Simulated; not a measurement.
This concerns the formation energy of KC4 (Cmme) from the elements. Reaction: 4 C (graphite) + K (bcc) → KC4 (Cmme). The sign is products less reactants. The value is per atom of the solid.

KC4 (Cmme), 10 atoms in the cell; this is a structure built by hand that this text hasn't matched to a measured one, k-point mesh 8×8×4 on the run's own vectors.
```
KC4
1.0
    2.47844    -4.28798     0.00000
    2.47844     4.28798     0.00000
    0.00000     0.00000     9.11883
C K
8 2
Direct
  0.58333   0.41667   0.99852
  0.91652   0.58348   0.00000
  0.08348   0.41652   0.00000
  0.41667   0.58333   0.00148
  0.08333   0.91667   0.00148
  0.41652   0.08348   0.00000
  0.58348   0.91652   0.00000
  0.91667   0.08333   0.99852
  0.75000   0.25000   0.30281
  0.25000   0.75000   0.69719
```

C (graphite, P6₃/mmc), 4 atoms in the cell, k-point mesh 18×18×6 on the run's own vectors. Conventional cell: a = b = 2.465 Å, c = 6.742 Å, α = β = 90.00°, γ = 120.00°.

K (bcc, Im-3m), 1 atom in the cell, k-point mesh 16×16×16 on the run's own vectors. Conventional cell: a = b = c = 5.1737 Å, α = β = γ = 90.00°.

All numbers come from an electronic-structure code, plane waves with PAW, the program's default PAW set, cutoff 420 eV, 500 eV for r2SCAN. The structures are at rest with PBE+D3(BJ); other levels are single points on them. Neutral cells; Fermi-Dirac smearing of at most 0.10 eV in the solids, energies taken to zero width. The lattices are those relaxed with PBE+D3(BJ), so at other levels the solids can be strained, which adds to the spread. A dispersion term (D3(BJ), or D4 for r2SCAN) was computed beside these levels and is taken off wherever the name lacks it. Nuclei at rest; no vibrational terms. No structure search was made; lower ones may exist.

Q: Give the value at the level PBE+D3(BJ).

A: 0.00 eV/atom, for 4 C (graphite) + K (bcc) → KC4 (Cmme).

Q: How does the value move with the functional?

A: 
```csv
Functional,value (eV/atom),less PBE+D3(BJ)
r2SCAN,-0.04,-0.04
r2SCAN+D4,-0.02,-0.02
```

The levels span 0.04 eV/atom, from r2SCAN (-0.04) to PBE+D3(BJ) (0.00).
